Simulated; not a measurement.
CoSi (B20 type), cell Co32Si32, with the crystal as the starting point, held near 2 GPa [in the run: it stayed crystalline; mean temperature 309 K (target 300 K)]; MD at a mean temperature of 309 K and a mean pressure of 2.3 GPa, 3.1 ps sampled (in preparation the cell's shape was held), k-points: one point, (1/4, 1/4, 1/4), no spin polarisation or spin-orbit coupling.

Prepared at the same level. The single k-point off the zone centre breaks the cell's symmetry and adds a spurious shear stress. Local magnetic moments are left out. On the run's last frame a denser k-mesh moved the forces by 0.018 eV/Å rms, the static pressure by -0.03 GPa and the free energy by -2 meV/atom, which is about how far such values are converged. Warnings of the run: stress scf threshold loose, symmetry auto disabled.

What density; first peak of g(Co-Co) does PBE give?


- density: 6.65 g/cm³
- first peak of g(Co-Co): 2.72 Å, height 7.5
